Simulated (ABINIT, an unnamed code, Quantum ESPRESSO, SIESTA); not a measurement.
One structure in several programs: Li3N (P6/mmm, 4 atoms in the cell)

Self-consistent single point.

```
Li3N
1.0
    3.57255     0.00000     0.00000
   -1.78628     3.09392     0.00000
    0.00000     0.00000     3.81494
Li N
3 1
Cartesian
  0.00000   0.00000   1.90747
  0.00000   2.06261   0.00000
  1.78628   1.03131   0.00000
  0.00000   0.00000   0.00000
```

Shared settings, as the unnamed code writes them: kpoints.mp_grid.grid = 1 1 1; scf.occupations.method = fixed. Potentials and cutoffs stand in the table.

| code | model | pressure (GPa) | cutoff |
|---|---|---|---|
| SIESTA | GGA PBE, numerical atomic orbitals TZP, PseudoDojo PBE standard norm-conserving potentials (rewritten from UPF to PSML) | 6.41 | grid 400 Ry |
| Quantum ESPRESSO | PBE, SSSP 1.1.2 efficiency (PBE) pseudopotentials | 5.67 | 45 Ry |
| unnamed code | PBE, PAW files | 5.44 | 30.9 Ry |
| ABINIT | PBE, PAW (JTH v2.0 PBE PAW) | 5.89 | 26 Ha |

The spread over the programs that give each value: pressure within 0.97 GPa.

SIESTA uses small atom-centred bases, whose incompleteness enters pressures, forces and empty levels differently from a plane-wave cutoff. The unnamed code's pressure is given at a fixed set of plane waves, as the other plane-wave codes print theirs; with its correction for the finite basis it is 5.59 GPa.

On the base mesh (6 6 5) the same programs gave: the unnamed code pressure 2.64 GPa, gap on the mesh 1.197 eV; Quantum ESPRESSO pressure 2.73 GPa, gap on the mesh 1.199 eV; ABINIT pressure 2.75 GPa; SIESTA pressure 3.01 GPa.

The values differ from the base mesh's, so the mesh still matters here: the table compares the programs at equal settings.

The starting cell comes from a database of computed structures (which also holds hypothetical and non-ambient phases and stackings), without a prior relaxation at this level. Its lattice was rescaled by a random factor within 2.5 % of one.

Left out of this page: GPAW and FLEUR (not drawn, or without a comparable value); CP2K (on another mesh).

Keys are those of the unnamed code.
